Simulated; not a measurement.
Cotunnite HfO2 (model structure): formation enthalpy by level of theory

No measured value is used here.

```csv
level (code),value (eV/atom)
LDA,-3.801
PBE,-3.323
PBEsol,-3.474
r²SCAN,[?]
```

Problem. Fill in the missing entries.

Solution. 
- r²SCAN, value (eV/atom): -3.686

Density-functional levels without +SOC have no spin–orbit coupling, which shifts binding energies of heavy elements. Each level is taken at its own relaxed cell. The program's density-functional and Hartree–Fock values are scalar-relativistic unless marked +SOC, with PAW data made under PBE.

A model structure was made by putting elements into a prototype or built by hand; it is no filed structure, need not be a known phase, and can be a saddle point held by its symmetry.
